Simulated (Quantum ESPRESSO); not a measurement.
**Predicting one run from its neighbours: the energy against the vacuum, a (111) slab of Pd (cut from a parent of space group no. 225; 3 atoms in the cell)**

```
Pd
1.0
    2.75890     0.00000     0.00000
    1.37945     2.38928     0.00000
    0.00000     0.00000    34.50530
Pd
3
Direct
  0.33333   0.33333   0.43472
  0.66667   0.66667   0.50000
  0.00000   0.00000   0.56528
```

Method: PBE, SSSP 1.1.2 efficiency (PBE) pseudopotentials (plane waves; Quantum ESPRESSO 7.5).

Base settings: ecutwfc = 60 Ry; occupations = smearing; smearing = fermi-dirac; degauss = 0.0073499 Ry; potentials = {Pd: Pd_ONCV_PBE-1.0.oncvpsp.upf}; K_POINTS = automatic 6 6 1 0 0 0; conv_thr = 1e-09 Ry; mixing_beta = 0.2.

The last step of the ladder, which sets the zero, is vacuum between outermost atoms (Å) = 30.0.

The starting cell has typed, rounded lattice constants, without a prior relaxation at this level. The slab is cut from that crystal, and its faces are unrelaxed. Its lattice was rescaled by up to half a per cent. Spin polarisation is off. Without a gap this mesh is coarse (it stands for a supercell whose shortest in-plane vector is 17 Å).

The differences are negative here: closer images bind.

An empirical form: the interaction of two facing surfaces decays exponentially with the gap, by the tails of the wave functions or, on ionic faces, by the in-plane pattern of charges: ln|ΔF| = a + b·d. One k-point is taken across the vacuum.

| vacuum (Å) | size of F less the last step's (meV/atom) | ln of it |
|---|---|---|
| 3.0 | 250.06 | 5.522 |
| 4.0 | 45.46 | 3.817 |
| 5.0 | ? | ? |
| 6.0 | 1.15 | 0.140 |
| 7.0 | 0.15 | -1.897 |

### Question
Fit the line to the 4 rows given and predict the withheld one.

### Answer
Means: x̄ = 5.0000, ȳ = 1.8955. Σ(x − x̄)(y − ȳ) = -18.52 and Σ(x − x̄)² = 10.00, so b = -1.851 and a = ȳ − b·x̄ = 11.150; the decay length is 0.54 Å. The largest residual of the fitted rows is 0.096. At x = 5.0 the line gives 1.895, that is 6.65 meV/atom. The run gave 7.30 meV/atom, a miss of 0.65 meV/atom (9 %). The table is a window of a longer ladder. The rows were chosen because the form fits them, the withheld one included, so this shows the method and is no test of the form.

Left out of this page: 6 runs of the series outside the window shown, repeating another row's setting, or not comparable.
